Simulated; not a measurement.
Substrate model: Si(100) 2x1 dimer surface, one row of 4 dimers, 5 layers, bottom layer H-capped and fixed, every top atom capped by H; cell 7.7 x 15.3 Å; two neighbouring H replaced by NH2; about 5 Å thick over the host's atoms, 24 atoms held; the lower dihydride is canted and the layers over it are shifted sideways by a few tenths of an Å, alike in all states. Computed with PBE-D3(BJ) (plane waves to 420 eV, PAW). k mesh 2 x 1 x 1. The slab states were run without spin polarisation. No Hubbard U. Slab thickness, cell and mesh are as stated and are not converged limits. No zero-point or entropy terms are included. Each state was relaxed from one prepared geometry.

One NH3 a cell is brought to the surface left by an earlier step (TiCl4 exchanges a ligand with a surface N-H group and HCl forms), after HCl has left. Relaxed result near the molecule:

```csv
atom,x (Å),y (Å),z (Å)
H(31),4.641,4.443,9.000
H(61),4.647,12.153,8.998
N(62),4.954,8.289,9.182
H(64),5.985,8.282,9.058
H(66),0.681,9.100,9.685
H(67),0.695,7.457,9.669
Ti(a0),4.226,8.306,10.901
Cl(a2),2.984,6.419,10.813
Cl(a3),2.979,10.189,10.751
Cl(a4),6.224,8.313,11.964
N(b0),3.426,8.353,13.128
H(b1),3.737,9.190,13.623
H(b2),2.404,8.351,13.128
H(b3),3.741,7.540,13.661
```

**Question.** What is the adsorption energy against the free NH3 and the slab before, and how much of it is dispersion?

**Answer.** -0.67 eV (negative: bound); the D3 term gives -0.20 eV of it. Bonds to the surface: Ti(a0)-N(b0) 2.37 Å.
